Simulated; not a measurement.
# BAs: isotropic strain +2.00 %

The reference is BAs in the zinc blende structure (space group F-43m, No. 216; a = 4.732 Å).

The change: an isotropic linear strain of +2.00 %; the atoms relax in the strained cell.

Method: LDA (PAW, scalar-relativistic without spin-orbit coupling). k-mesh 12×12×12 (Γ-centred); smearing 0.05 eV (Fermi–Dirac).

Volume per atom: 14.06 Å³ (base 13.25 Å³)
Space group: F-43m (No. 216) (base F-43m (No. 216))
Shortest interatomic distance: 2.090 Å (base 2.049 Å)
Energy relative to the base (free energy F): +21 meV/atom
Pressure: -7.74 GPa (base 0.00 GPa)
Band gap: 1.16 eV (base 1.11 eV)
Gap character: indirect, Γ → Γ–X (82 % along) (base indirect, Γ → Γ–X (82 % along))
Smallest direct gap: 3.21 eV (base 3.29 eV)
Mean gap deformation potential ΔEg/Δln V: +0.9 eV
Width of the top valence band: 5.02 eV (base 5.37 eV)
Electron mass: 1.1 mₑ along k, 0.22 mₑ across (off the special points) (base 1.3 mₑ along k, 0.22 mₑ across (off the special points))
Hole mass (degenerate bands, along [100]): 0.21, 0.24, 0.24 mₑ (at Γ) (base 0.23, 0.23, 0.24 mₑ (at Γ))
Valley order (the lowest conduction-band minima on the path, energy above the VBM, named in the base's zone): a point along ⟨100⟩, about 1.1 Å⁻¹ from Γ 1.16 eV; L along ⟨111⟩ 2.49 eV (base a point along ⟨100⟩, about 1.1 Å⁻¹ from Γ 1.11 eV; L along ⟨111⟩ 2.84 eV)

Masses are band curvatures over ±0.01 Å⁻¹ around the edge. Along k means along the line from Γ to the band edge. No phonon test of stability was made.
